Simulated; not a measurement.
We consider antifluorite Na2Te, described by BLYP (plane waves, PAW).

Run with plane-wave cutoff 520 eV, 8×8×8 k mesh, Fermi–Dirac smearing 0.01 eV, scalar-relativistic PAW data made under PBE.

Computed at the level's own relaxed cell.

### Question
Predict the bulk modulus B0, volume per atom and band gap.

### Answer

- bulk modulus B0 = 17.6 GPa
- volume per atom = 33.98 Å³/atom
- band gap = 2.04 eV

Spin–orbit coupling is not included; with these elements it can move the gap by several tenths of an eV or more.

Static lattice: no zero-point or thermal effects.

Computing time: very roughly 50 core-seconds.
